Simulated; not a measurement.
Surface energies

Each row is the mean of a relaxed slab's two faces; brackets name the reservoirs of atoms in excess. Values in J/m².

All numbers come from an electronic-structure code, plane waves with PAW, its PAW set soft_1, cutoff 420 eV, 500 eV for r2SCAN. The structures are at rest with PBE+D3(BJ), within the held lattices; other levels are single points on them. HSE06 runs on coarser k-point meshes, mended by the PBE difference between the two meshes. Neutral cells; Fermi-Dirac smearing of at most 0.05 eV in the solids, energies taken to zero width. The lattices are those relaxed with PBE+D3(BJ), so at other levels the solids can be strained, which adds to the spread. Larger cells are relaxed from a start prepared with the learned potential CHGNet, on a coarser mesh till forces fall under 0.03 eV/Å, which some starts already meet. A dispersion term (D3(BJ), or D4 for r2SCAN) was computed beside these levels and is taken off wherever the name lacks it. Space groups of crystals are read within 0.01 Å. Static lattices, no vibrational contributions. Cells are local rest points, mostly with their start's symmetry. The runs are scalar-relativistic, without spin-orbit coupling. Values are for these cell sizes. P(010), 8 atoms on 14 Å²: The state moves with the level: P (black phosphorus) is free of partly filled levels with HSE06 but metallic or partly filled with PBE. For some rows a cell is symmetric and got no random move, so less symmetric positions weren't tried.

```csv
system,PBE,PBE+D3(BJ),r2SCAN,r2SCAN+D4,HSE06
"P(010), 8 atoms on 14 Å²",0.02,0.35,0.07,0.22,0.04
"Sb(0001), 8 atoms on 16 Å²",0.11,0.43,0.12,…,0.11
"Sb(1 0 -1 -2), 12 atoms on 19 Å²",0.23,0.50,0.27,0.38,0.27
"La2O3(0001) with H2O, 43 atoms on 53 Å², ends H | O (H2O (gas))",0.56,0.86,0.72,0.83,0.66
```

Problem. Complete the blanks.

Solution. 
- Sb(0001), 8 atoms on 16 Å², r2SCAN+D4: 0.24
